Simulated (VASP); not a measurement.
**BaTiO3: stress against strain**

BaTiO3 (tetragonal perovskite, P4mm, 13.501 Å³/atom and stress up to 0.19 GPa in the relaxed cell, c along z) under an equal strain ε along x and y, with z held. PBE in VASP (plane waves, PAW), 600 eV, 8×8×8 Γ-centred mesh, Gaussian smearing 0.05 eV; ions are relaxed, or left where forces stay under 0.02 eV/Å, within the symmetry of each cell. Against the start cell, which lies near the measured one, the relaxed cell differs by 5.0 % in volume and 4.6 % in c; the values below rest on it. Stress is positive for a compressed cell.

Here s stands for strain and y for stress xx.

| strain (%) | stress xx (GPa) |
|---|---|
| -3.00 | ? |
| -1.50 | 5.78 |
| -1.00 | 3.67 |
| -0.50 | 1.67 |
| 0.00 | -0.19 |
| 0.50 | -1.95 |
| 1.00 | -3.60 |
| 1.50 | -5.15 |

Question: Using a straight line, estimate the missing y at s = -3.00 from the other rows, showing the fit.

Answer: Means: s 0, y 0.033. About the means, the sum of products is -25.475 and the sum of squares of s is 7.0000; the slope is their ratio. Least squares gives y = 0.033 - 3.6393·s. Residuals (row less fit): 0.288, -0.002, -0.183, -0.223, -0.163, 0.006, 0.276; standard error 0.232 (degrees of freedom: 5). The slope gives the elastic constants C11 + C12 = 364 ± 9 GPa (± standard error of the fit, which holds the terms cut off). At the withheld row, y = 0.033 - 3.6393 × (-3.0) = 10.951 GPa. The calculation gives 12.94 GPa, 1.989 GPa above the prediction (11.0 % of the range of y in the table). The row lies outside the fitted rows, so this is an extrapolation. From the scatter of the fitted rows alone, a prediction at this place has a standard error of 0.361 GPa, so the miss is 5.5 times that.

A polynomial of degree 2 through the 12 other runs of the series gives 12.81 there, so most of the miss is curvature that the fit leaves out. Rows are the converged runs of the series near zero and its far end, less any whose ions stayed unrelaxed beside relaxed ones; series whose fitted rows scatter by over a few per cent of the range, as at a crossing or softening among them, aren't shown in this form. Most that stay on the fit to the last digits aren't either.
